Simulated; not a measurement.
Model: Si(100) 2x1 dimer surface, one row of 4 dimers, 5 layers, bottom layer H-capped and fixed, every top atom capped by H; cell 7.7 x 15.3 Å; H removed to leave two bare dimers; about 5 Å thick over the host's atoms, 24 atoms held; the lower dihydride is canted and the layers over it are shifted sideways by a few tenths of an Å, alike in all states. Level of theory: PBE-D3(BJ) (plane waves to 420 eV, PAW). Sampling: 2x1x1 k points. The slab states were run without spin polarisation. Slab thickness, cell and mesh are as stated and are not converged limits. Each barrier is the saddle point's height over the relaxed start (climbing-image NEB, finished by a saddle search where needed); no vibrational corrections are included. The program's default check of the saddle order raised no doubt, which doesn't prove first order. The ends were relaxed from one prepared geometry each.

The reaction: the adsorbed fragment of PH3 loses a further H to the nearest free site. It starts from the product of an earlier step (PH3 dissociates at its P-H bond, P on Si and H on Si (intradimer)). Bonds to break: P(a0)-H(a2). Bonds to form or keep: Si(3)-H(a2).

Relaxed start, atoms near the reaction:

| atom | x (Å) | y (Å) | z (Å) |
|---|---|---|---|
| Si(1) | 2.035 | 4.475 | 7.176 |
| Si(2) | 4.115 | 0.645 | 7.605 |
| Si(3) | 4.255 | 4.477 | 7.838 |
| Si(4) | 1.059 | 2.508 | 6.374 |
| Si(5) | 1.059 | 6.442 | 6.384 |
| Si(6) | 4.682 | 2.608 | 6.427 |
| Si(7) | 4.685 | 6.335 | 6.414 |
| Si(8) | 2.911 | 2.444 | 4.894 |
| Si(9) | 2.910 | 6.309 | 4.895 |
| Si(10) | 6.690 | 2.545 | 5.148 |
| Si(11) | 6.699 | 6.366 | 5.145 |
| H(28) | 4.639 | 0.610 | 9.012 |
| Si(30) | 1.726 | 8.328 | 7.617 |
| Si(32) | 4.128 | 8.293 | 7.604 |
| Si(36) | 4.693 | 10.220 | 6.380 |
| H(59) | 4.632 | 12.120 | 9.007 |
| P(a0) | 4.889 | 8.407 | 9.748 |
| H(a1) | 8.843 | 8.287 | 9.015 |
| H(a2) | 4.706 | 7.000 | 9.969 |
| H(a3) | 6.258 | 8.232 | 9.355 |

Problem. Is there a barrier, and what are it and the reaction energy?

Solution. Barrier 1.01 eV forward and 0.22 eV back, reaction energy +0.79 eV.

Problem. How long are the bonds that change, at the top of the path?

Solution. 
```
pair         start (Å)  top (Å)  end (Å)
-----------  ---------  -------  -------
Si(3)-H(a2)       3.33     1.60     1.50
P(a0)-H(a2)       1.44     2.33     4.14
```
